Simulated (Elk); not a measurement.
# Several settings converged on Mo (Im-3m, 1 atom in the cell)

```xyz
1
Lattice="-1.5671 1.5671 1.5671 1.5671 -1.5671 1.5671 1.5671 1.5671 -1.5671" Properties=species:S:1:pos:R:3 pbc="T T T"
Mo     0.0000     0.0000     0.0000
```

Base method: LDA (PW92), all-electron FP-LAPW, Elk's shipped species files, APW+lo basis with extra local orbitals run with Elk 10.2.4.

Base settings: rgkmax = 7.5; swidth = 0.00367493 Ha; ngridk = 9 9 9; gmaxvr = 14 1/bohr; nxlo = 2; lorbcnd = true; lmaxi = 3; maxscl = 100.

**The width of Fermi-Dirac smearing**

In this ladder: ngridk = 15 15 15.

Narrow widths need finer meshes than wide ones, so the last steps can hold mesh noise.

Only quantities that move along the ladder and can be compared are tabulated; pressure and forces are left out, as mesh noise rules them at narrow widths.

| swidth | free energy less the last step's (meV/atom) | energy extrapolated to zero width less the last step's (meV/atom) |
|---|---|---|
| 0.0367493 Ha | -1496.11 | 136.21 |
| 0.0183747 Ha | -313.44 | 37.84 |
| 0.0110248 Ha | -101.56 | 4.73 |
| 0.00734986 Ha | -42.69 | 0.11 |
| 0.00367493 Ha | -8.65 | -0.28 |
| 0.00183747 Ha | 0.00 | 0.00 |

Widest swidth that holds the energy extrapolated to zero width within 2 meV/atom of the last step, with all finer ones: 0.00734986 Ha; the step before is off by 4.7 meV/atom.

Widest swidth that holds the free energy within 5 meV/atom: not settled: the last two steps still differ by 8.6 meV/atom, over half the tolerance, so the ladder does not show it.

The extrapolation to zero width removes most of the smearing's effect on the energy.

**The width of Methfessel-Paxton smearing**

In this ladder: ngridk = 15 15 15; stype = 1.

Narrow widths need finer meshes than wide ones, so the last steps can hold mesh noise.

Only quantities that move along the ladder and can be compared are tabulated; pressure and forces are left out, as mesh noise rules them at narrow widths.

| swidth | total energy (no entropy term) less the last step's (meV/atom) |
|---|---|
| 0.0367493 Ha | -52.44 |
| 0.0183747 Ha | -1.98 |
| 0.0110248 Ha | 0.08 |
| 0.00734986 Ha | 0.14 |
| 0.00367493 Ha | 0.63 |
| 0.00183747 Ha | 0.00 |

Widest swidth that holds the total energy (no entropy term) within 5 meV/atom of the last step, with all finer ones: 0.0183747 Ha; the step before is off by 52 meV/atom.

On the base run: the starting cell has typed, rounded lattice constants, without a prior relaxation at this level. Its lattice was rescaled by up to half a per cent. Spin polarisation is off. Values depend on the basis (sphere radii, cutoffs, local orbitals), which need not be converged.

Left out of this page: 4 runs of the series outside the window shown, repeating another row's setting, or not comparable.
